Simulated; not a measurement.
Bond-angle distributions (per cent of the angles at each element, bins of 10°) of a relaxed model of amorphous carbon (C96) at 2.47 g/cm³. Calculation: PBE, scalar-relativistic without spin-orbit coupling (plane waves to 420 eV, PAW).

Preparation: random packing, a CHGNet melt and quench, and a DFT relaxation. The hot cell started wider than the set density and was brought back towards it in steps. It is the lowest in DFT energy of 2 quenches. It is a model cell: composition and starting density were chosen by hand, and all elements were melted together. No dispersion term was used. A short ab initio anneal came between quench and relaxation. Its density started from a set value of 3.12 and ended at 2.47 g/cm³. The simulated quench (nominally 290 K/ps over its main leg) is rapid and tends to freeze in more defects than a deposited or slowly cooled glass has. A cell of this size samples the disorder only roughly. The volume was held where the preparation left it and the shape relaxed, at a PBE pressure of 6.9 GPa. Stress components on the final sampling reach 7.0 GPa. On a 2×2×2 Γ-centred mesh force components of up to 0.28 eV/Å stay, since the relaxation ran on one k-point at (1/4, 1/4, 1/4).

Bonds are counted up to C-C 1.78 Å.

```tsv
angle (°)	at C
50-60	0
60-70	1
70-80	0
80-90	1
90-100	4
100-110	24
110-120	34
120-130	27
130-140	7
140-150	2
150-160	0
160-170	0
170-180	0
```

They go with these counts of neighbours within the cut-offs, cation contacts included: C mean 3.1, most often 3.
